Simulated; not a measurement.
The starting structures come from a database of crystals and need not be the phases stable at ambient conditions.

Tunnelling through a barrier is set by its complex band structure: the current falls as exp(−2κd) with the smallest κ.

Data:

```
CELL_PARAMETERS angstrom
      3.15971     0.00000     0.00000
      0.00000    16.93955     0.00000
      1.57986     0.00000     2.73639
ATOMIC_POSITIONS crystal
  W  0.00000 0.00000 0.00000
  S  0.33333 0.09304 0.33333
  S  0.33333 0.90696 0.33333
```

The cell was relaxed by PBE-D3(BJ).

Transport runs along the normal of the first two printed cell vectors, the (100) plane of the conventional cell.

The gap is the functional's own, uncorrected, and κ follows it; spin-orbit coupling is left out. Mid-gap means the computed energy nearest the middle.

Question: Predict the band gap and the smallest decay constant κ at mid-gap from r2SCAN run with an electronic-structure code.

Answer: Gap 2.05 eV on a 12×2×12 mesh; κ = 0.202 1/Å, the smallest on a 10×2 mesh of wavevectors in the (100) plane, at 0.300 of the first reciprocal vector. The second runs across the vacuum between the WS2 sheets and changes nothing. The band edges at K project to 1/3, between mesh points, so the true minimum is somewhat lower. At the zone centre the slowest state has κ = 0.37 1/Å.
